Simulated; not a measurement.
Step 1 of the relaxation of Y interstitial in alpha quartz, charge 0: positions (Å) and forces (eV/Å). All values below come from PBE, PAW (plane waves to 420 eV). 2×2×2 Γ-centred k-points, spin-polarised from a moment of 1 μB. The relaxation began from the geometry relaxed at the charge before, with small random moves. Other starts of this defect can end lower.

```
73
Lattice="10.0423 0.0000 0.0000 -5.0211 8.6968 0.0000 0.0000 0.0000 11.0190" Properties=species:S:1:pos:R:3:forces:R:3 pbc="T T T"
Si    -1.0681     2.1243     1.6366   -0.4828   -0.1147    0.3184
Si     1.7013    -0.1807     3.9638   -0.0382   -0.9133   -0.9945
Si     1.5027     2.4507     0.0419    0.1764   -0.0262   -0.0151
O     -1.0685     3.2661     2.8084    0.0379   -0.1685   -0.1154
O      0.4060     1.8344     1.0843    0.3520   -0.0294   -0.1350
O      0.8075     0.6603     5.0127   -0.5124   -0.1980    0.0550
O      0.8950     3.3547     4.6508   -0.6538    0.9510   -0.9288
O      2.5685     0.8694     3.1462   -1.0185   -0.0095    0.0295
O      2.9067     2.6344     0.8114   -0.5841    0.3513   -0.2360
Si    -1.0791     2.2031     7.6469    0.1684   -0.1875   -0.5873
Si     2.5254     0.2590     9.1171   -0.0187    0.1988   -0.0534
Si     1.2350     2.1189     5.6062   -0.6330   -0.3019    0.8386
O     -1.0831     3.3904     8.7258    0.0510    0.2566    0.2560
O      0.4179     2.2026     7.0160   -0.0056    0.0167   -0.0878
O      1.6166     1.4167     9.7975    0.0037   -0.1065    0.0533
O      0.9477     3.8752    10.4501   -0.1463    0.1087   -0.1253
O      3.6815     0.9860     8.2025   -0.1739   -1.0560    0.8742
O      2.8197     2.1253     5.9348    1.3536    0.1230    0.8362
Si    -3.9150     6.3911     1.8453    0.2164    0.4606    0.3760
Si    -0.1303     4.2367     3.7003    0.3900   -0.2545    0.5461
Si    -1.3243     6.7835     0.1107    0.1795   -0.0312    0.4029
O     -4.1876     7.4310     3.0879    0.4478    0.5547    0.3254
O     -2.3800     6.4721     1.3160   -0.0688   -0.0978   -0.1820
O     -1.1443     5.1023     4.6324   -0.1792    0.0572    0.1126
O     -2.0504     7.6683     4.7466   -0.1163   -0.3484    0.3119
O      0.7430     5.2450     2.7803    0.2010    0.0251   -0.1830
O      0.1181     7.0345     0.8324    0.0312   -0.0647   -0.2427
Si    -3.8201     6.6760     7.4178    0.2156    0.0648   -0.2306
Si    -0.1129     4.5217     9.3757    0.0676   -0.0871    0.1162
Si    -1.4344     6.3689     5.5925    0.4440    0.4430   -0.2137
O     -3.4220     8.0853     8.1022    0.0241    0.1685    0.1431
O     -2.4790     5.9997     6.7601    0.0650   -0.1673    0.1249
O     -1.1466     5.5262    10.1252   -0.0446   -0.0258   -0.0275
O     -1.7698     8.0746    10.2683   -0.0592    0.1271   -0.1731
O      0.7141     5.3117     8.1983   -0.1073   -0.2435    0.2455
O      0.0229     6.9329     6.1464   -0.7846   -0.0565   -0.1770
Si     4.1835     1.9724     1.6366    0.7936   -0.8383   -0.0349
Si     7.6194     0.0439     3.5279    0.1797   -0.1103   -0.0280
Si     6.5843     2.3657    -0.2821   -0.0331    0.1249    0.3423
O      4.3417     2.8941     3.1664   -0.3898   -0.1862   -0.2315
O      5.4854     2.6358     0.8356   -0.0332    0.0956    0.0085
O      6.8349     1.2307     4.3419   -0.3571    0.5234    0.3356
O      6.1590     3.7690     4.8541    0.3621    0.3409   -0.0232
O      8.4367     0.7092     2.3125    0.2362    0.2977   -0.2811
O      8.0465     2.6460     0.4126   -0.1089   -0.0041   -0.1630
Si     3.9793     2.1301     7.1553   -1.2301    0.7881   -0.9644
Si     7.4803    -0.1024     9.1551    0.0712    0.1720   -0.1022
Si     6.5812     2.3747     5.5181    1.4258   -0.0528    0.1328
O      4.1335     3.5592     7.8903   -0.0359    0.5150    0.0947
O      5.2895     1.7496     6.2707    0.1324   -0.6596    0.2106
O      6.6211     0.8416    10.1544   -0.0354   -0.0704   -0.0346
O      6.1728     3.3777     9.5216    0.1431   -0.0163    0.0213
O      8.5710     0.7812     8.3199    0.0544   -0.0090    0.0495
O      7.8954     2.5365     6.4435   -0.3876   -0.0307   -0.1779
Si     1.2057     6.5272     1.9058   -0.2290    0.7724    0.7036
Si     5.0853     4.2113     3.7026   -0.6187    0.7775    0.4194
Si     3.7087     6.2936    -0.0157    0.0578    0.1826    0.0675
O      1.3133     7.8614     2.9972   -0.1263   -0.9867   -0.8445
O      2.6343     6.2053     1.2157   -0.0644   -0.0758    0.0443
O      4.0270     5.2245     4.4474   -0.0529    0.2939    0.1132
O      3.4000     7.8359     4.5727    0.2279   -0.1391    0.1652
O      5.8309     4.9342     2.4710    0.2352   -0.0529   -0.1814
O      5.1313     6.7554     0.6272   -0.0745   -0.0158   -0.1892
Si     1.1694     6.5412     7.2537    0.2633    0.2139   -0.1769
Si     4.9478     4.3533     9.0834    0.1763   -0.1750   -0.1891
Si     3.7572     6.5018     5.4409   -0.0027   -0.4981   -0.3378
O      1.4350     7.8970     8.1077   -0.1501   -0.0828   -0.0252
O      2.5093     6.1286     6.4254    0.2903   -0.0703   -0.0337
O      3.9121     4.8617    10.2373   -0.1268    0.0221    0.0438
O      3.2507     7.4401     9.9586    0.0871   -0.1272    0.0644
O      5.6567     5.7004     8.5413   -0.2006   -0.2781    0.2864
O      5.1098     6.8631     6.2608   -0.1099    0.0984   -0.0396
Y      4.4665     0.6314     3.9580    0.8325   -0.1579   -0.3027
```

The cell's energy here lies 0.54 eV above the relaxed end, reached after 16 steps.
